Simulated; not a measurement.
Start from CdSiP2 in the chalcopyrite structure (space group I-42d, No. 122; a = 5.644 Å, c = 10.500 Å).

Modification: cell and atoms relaxed at a pressure of 0.9 GPa.

Levels (PAW): PBEsol (420 eV, scalar-relativistic without spin-orbit coupling); HSE06 (420 eV, without spin-orbit coupling).

The geometry is relaxed with PBEsol.

| Item | Result |
|---|---|
| PBEsol band gap | 1.21 eV |

### Question
How does going to HSE06 change the band gap?

### Answer
The band gap grows by 0.754 eV to 1.97 eV.

Single points use the geometry relaxed with PBEsol. Load acts through the strain it causes; cell and atoms are relaxed under it. Whether these cells are dynamically stable was not tested.
